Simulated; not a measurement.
Step 1 of the relaxation of Cl vacancy in KCl (Fm-3m), charge +1: positions (Å) and forces (eV/Å). Computed with PBE, PAW (plane waves to 420 eV). 2×2×2 shifted k-points, no spin polarisation. The relaxation began from host sites, with small random moves.

```
63
Lattice="12.7554 0.0000 0.0000 0.0000 12.7554 0.0000 0.0000 0.0000 12.7554" Properties=species:S:1:pos:R:3:forces:R:3 pbc="T T T"
K      0.0514     0.0122    -0.0285   -0.0942   -0.0113   -0.4829
K      0.0567     3.2053     3.1781   -0.0955    0.4923    0.0319
K      3.1510     0.0353     3.1584    0.5498   -0.0584    0.0638
K      3.1840     3.1812     0.0000    0.1121    0.1172   -0.1035
Cl     0.0063     3.1940    -0.0038    0.0090   -0.2225    0.2154
Cl     3.1863    -0.0072    -0.0047   -0.1970    0.0135    0.2075
Cl     3.1969     3.1884     3.1928   -0.2027   -0.2057   -0.0238
K      0.0018    -0.0358     6.4258   -0.0173    0.0504    0.4262
K      0.0083     3.1904     9.5697   -0.0120    0.0558   -0.0244
K      3.1876    -0.0035     9.5583    0.0707    0.0057   -0.0094
K      3.1906     3.1963     6.3729    0.0769    0.0753    0.1049
Cl    -0.0012    -0.0035     9.5583    0.0191    0.0051    0.0368
Cl    -0.0088     3.1869     6.3780    0.0260   -0.2170   -0.2183
Cl     3.1898     0.0089     6.3770   -0.2187   -0.0089   -0.2278
Cl     3.1972     3.1868     9.5640   -0.0516   -0.0524    0.0126
K     -0.0034     6.3859    -0.0017    0.0019   -0.0133   -0.0597
K      0.0251     9.5456     3.1386   -0.0527   -0.4764    0.0776
K      3.1973     6.3797     3.1911    0.0554   -0.0002    0.0022
K      3.1904     9.5682     0.0087    0.0967   -0.1117   -0.1000
Cl     0.0074     6.3774     3.1837    0.0065   -0.0013   -0.0042
Cl    -0.0075     9.5713     0.0014    0.0277    0.2212    0.1847
Cl     3.1918     6.3712     0.0055   -0.0511    0.0084    0.0403
Cl     3.1925     9.5587     3.1913   -0.2172    0.2465   -0.0178
K      0.0037     6.3858     6.3786   -0.0116   -0.0159    0.0412
K      0.0069     9.5722     9.5675   -0.0184   -0.0751   -0.0081
K      3.1800     6.3781     9.5680    0.0431   -0.0087   -0.0023
K      3.1937     9.5725     6.3731    0.0806   -0.0952    0.0861
Cl     0.0002     6.3731     9.5588    0.0033    0.0133    0.0157
Cl     0.0078     9.5659     6.3733    0.0021    0.1969   -0.2190
Cl     3.1907     6.3690     6.3761   -0.0471    0.0180   -0.0416
Cl     3.1828     9.5600     9.5679   -0.0408    0.0604    0.0072
K      6.3695     0.0034    -0.0016    0.0260   -0.0041   -0.0486
K      6.3770     3.1816     3.1835    0.0185    0.0721    0.0157
K      9.5443     0.0435     3.1540   -0.4662   -0.0618    0.0531
K      9.5596     3.1847    -0.0040   -0.0656    0.0983   -0.0825
Cl     6.3703    -0.0002     3.1939   -0.0310    0.0078   -0.0222
Cl     6.3824     3.1951     0.0043   -0.0199   -0.0581    0.0372
Cl     9.5727     0.0060    -0.0027    0.2216   -0.0016    0.1988
Cl     9.5700     3.1861     3.1810    0.2253   -0.1824   -0.0027
K      6.3688     0.0006     6.3785    0.0245    0.0018    0.0476
K      6.3862     3.1916     9.5655   -0.0049    0.0269   -0.0008
K      9.5691    -0.0024     9.5748   -0.0584    0.0087   -0.0219
K      9.5592     3.1936     6.3757   -0.0633    0.0689    0.0738
Cl     6.3860    -0.0020     9.5695   -0.0207    0.0056    0.0021
Cl     6.3786     3.1978     6.3775   -0.0072   -0.0607   -0.0465
Cl     9.5735    -0.0033     6.3729    0.1934    0.0094   -0.2088
Cl     9.5711     3.1961     9.5638    0.0442   -0.0574    0.0071
K      6.3849     6.3829    -0.0015   -0.0033   -0.0029   -0.0239
K      6.3695     9.5669     3.1925    0.0211   -0.0455    0.0025
K      9.5651     6.3862     3.1862   -0.0470   -0.0150    0.0025
K      9.5610     9.5735    -0.0015   -0.0833   -0.0882   -0.0776
Cl     6.3791     6.3831     3.1959   -0.0051   -0.0116   -0.0128
Cl     6.3824     9.5709    -0.0063   -0.0191    0.0460    0.0512
Cl     9.5723     6.3742    -0.0060    0.0397    0.0089    0.0446
Cl     9.5582     9.5634     3.1899    0.2305    0.2323   -0.0173
K      6.3778     6.3749     6.3862    0.0028    0.0081    0.0200
K      6.3691     9.5673     9.5641    0.0196   -0.0366    0.0005
K      9.5722     6.3744     9.5603   -0.0394    0.0126   -0.0010
K      9.5688     9.5730     6.3719   -0.0865   -0.0891    0.0795
Cl     6.3704     6.3729     9.5688    0.0085    0.0104    0.0038
Cl     6.3722     9.5649     6.3846    0.0019    0.0471   -0.0466
Cl     9.5630     6.3742     6.3702    0.0509    0.0136   -0.0326
Cl     9.5722     9.5731     9.5690    0.0395    0.0311   -0.0051
```

The cell's energy here lies 0.50 eV above the relaxed end, reached after 4 steps.
